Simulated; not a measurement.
Gap of wurtzite GaAs, (0001) cell (GaAs held in this type, which need not be the stable form), on one geometry relaxed at PBE.

Levels used, each named beside its values: r2SCAN (plane waves to 500 eV, PAW); HSE06 (plane waves to 420 eV, PAW). Geometries and values that name no level are of the first. Spin–orbit coupling is left out. Its k-point mesh 9×9×5, Fermi–Dirac width 0.01 eV. HSE06 ran on meshes of its own (6×6×3); its edges and gaps are taken over the mesh and over extra points off it, mostly where PBE has its edges.

| level | gap (eV) |
|---|---|
| r2SCAN | (withheld) |
| HSE06 | 1.01 |

Problem. What belongs in the gaps?

Solution. 
- r2SCAN, gap (eV): 0.64
